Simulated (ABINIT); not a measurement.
A self-consistent single point of TiC (I4mm, 2 atoms in the cell) with ABINIT.

Method of the run: PBE, norm-conserving pseudopotentials (PseudoDojo nc-sr-05 PBE standard) (plane waves; ABINIT 10.0.3).

```
CELL_PARAMETERS angstrom
      0.00000     2.15850     2.15850
      2.15850     0.00000     2.15850
      2.15850     2.15850     0.00000
ATOMIC_POSITIONS crystal
  Ti 0.01158 0.01158 0.98842
  C  0.50000 0.50000 0.50000
```

Reference input (self-consistent single point, DFT, PBE, plane waves, norm-conserving pseudopotentials (PseudoDojo nc-sr-05 PBE standard)): pseudos = [Ti.upf, C.upf]; ecut = 42 Ha; ixc = 11; occopt = 3; tsmear = 0.1 eV; ngkpt = 6 6 6; nshiftk = 1; shiftk = 0 0 0; potentials = PseudoDojo nc-sr-05 PBE standard; nband = 13; kptopt = 1; nstep = 100. This run's input differs from it in these lines:

```diff
@@ -19,3 +19,3 @@
 tsmear 0.1 eV
-nband 13
+nband 8
 kptopt 1
```

Output (repeated stretches shortened):

```
--- !BeginCycle
solver: {iscf: 7, nstep: 100, nline: 4, wfoptalg: 0, }
tolerances: {tolvrs: 1.00E-11, }
...

     iter   Etot(hartree)      deltaE(h)  residm     vres2
 ETOT  1  -65.033451098590    -6.503E+01 1.266E-01 1.753E+03
 ETOT  2  -64.065370749867     9.681E-01 1.638E-01 7.261E+03
 ETOT  3  -65.417635778295    -1.352E+00 3.826E-02 5.537E+01
 ETOT  4  -65.435351767096    -1.772E-02 9.381E-02 7.314E+00
 ETOT  5  -65.438030880389    -2.679E-03 2.764E-03 1.086E+00
   [... 91 lines left out ...]
 ETOT 97  -65.438839773281    -4.035E-09 4.262E-08 9.352E-10
 ETOT 98  -65.438839777002    -3.721E-09 5.367E-08 4.434E-09
 ETOT 99  -65.438839780436    -3.434E-09 3.629E-08 7.870E-09
 ETOT  100  -65.438839783602    -3.166E-09 4.568E-08 8.144E-09

 Cartesian components of stress tensor (hartree/bohr^3)
  sigma(1 1)= -1.04722387E-04  sigma(3 2)=  0.00000000E+00
  sigma(2 2)= -1.04722387E-04  sigma(3 1)=  0.00000000E+00
  sigma(3 3)= -1.28229355E-04  sigma(2 1)=  0.00000000E+00
 scprqt:  WARNING -
  nstep=  100 was not enough SCF cycles to converge;
  potential residual=  8.144E-09 exceeds tolvrs=  1.000E-11

 ----iterations are completed or convergence reached----

 reduced coordinates (array xred) for    2 atoms
       0.011582000000      0.011582000000      0.988418000000
       0.500000000000      0.500000000000      0.500000000000
   [... lines left out ...]
 Fermi (or HOMO) energy (hartree) =   0.52605   Average Vxc (hartree)=  -0.47297
 Fermi (or HOMO) energy (eV) =  14.31467   Average Vxc (eV)= -12.87014
   [... lines left out ...]
 prteigrs : prtvol=0 or 1, do not print more k-points.

--- !EnergyTerms
kinetic             :  2.73330438937746E+01
hartree             :  1.13583809760348E+01
xc                  : -1.08918256354186E+01
Ewald energy        : -5.13659996263200E+01
psp_core            :  2.23908979182044E+00
local_psp           : -4.46425703094111E+01
non_local_psp       :  5.31041125917584E-01
internal            : -6.54388397836022E+01
'-kT*entropy'       : -1.98531070464807E-14
total_energy        : -6.54388397836023E+01
total_energy_eV     : -1.78068138870464E+03
band_energy         : -6.18792025271407E+00
...

-Cartesian components of stress tensor (GPa)         [Pressure=  3.3116E+00 GPa]
- sigma(1 1)= -3.08103848E+00  sigma(3 2)=  0.00000000E+00
- sigma(2 2)= -3.08103848E+00  sigma(3 1)=  0.00000000E+00
- sigma(3 3)= -3.77263725E+00  sigma(2 1)=  0.00000000E+00

 Calculation completed.
```

The run ended unconverged after 100 iterations. Its 8 bands only just hold the 16 valence electrons, so every band is forced full at every k-point, and the partial occupations that this metal needs can't form. The printed energy, Fermi energy and stress therefore aren't those of the metallic ground state: with 13 bands the run converges in 12 iterations, with the Fermi energy at 11.01 eV. 

The starting cell has typed, rounded lattice constants, without a prior relaxation at this level. Its lattice was rescaled by up to half a per cent. One atom was moved a little off its site on purpose.

Cost on one core of a shared machine: roughly 3 min.
